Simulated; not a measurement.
Response to strain in Mg2Ge

Start from Mg$_{2}$Ge in the anti-fluorite structure (space group Fm-3m, No. 225; a = 6.367 Å). Axes: x, y, z lie along the cube axes.

Strains are applied to the cell and any free atomic positions relax; under biaxial strain the out-of-plane vector relaxes too; under stress the whole cell relaxes.

Calculations: r2SCAN, spin-orbit coupling left out.

Candidates:
(a) isotropic strain −3.12 %
(b) uniaxial strain ε_xx = −5.83 %
(c) uniaxial stress, 8 GPa tension along x
(d) strain tensor (xx, yy, zz, yz, xz, xy) = (−0.14, +1.18, +1.03, −1.09, +0.08, +1.85) %
(e) biaxial strain +0.69 %, plane normal [001], relaxed out of plane

For the base:

```
Property    Value
--------  -------
Band gap  0.44 eV
```

### Question
Order them by band gap, lowest first.

### Answer
(b) uniaxial strain ε_xx = −5.83 % (zero), (c) uniaxial stress, 8 GPa tension along x (0.22 eV), (d) strain tensor (xx, yy, zz, yz, xz, xy) = (−0.14, +1.18, +1.03, −1.09, +0.08, +1.85) % (0.25 eV), (a) isotropic strain −3.12 % (0.36 eV), (e) biaxial strain +0.69 %, plane normal [001], relaxed out of plane (0.39 eV)

Beyond what the load breaks, stability against distortions was not tested. All final runs are without spin polarisation. Gaps under 0.05 eV, about the width of the smearing, are given as zero. The zero or small gap of Mg2Ge under uniaxial strain ε_xx = −5.83 %, Mg2Ge under uniaxial stress, 8 GPa tension along x and Mg2Ge under strain tensor (xx, yy, zz, yz, xz, xy) = (−0.14, +1.18, +1.03, −1.09, +0.08, +1.85) % can change with the level of theory.
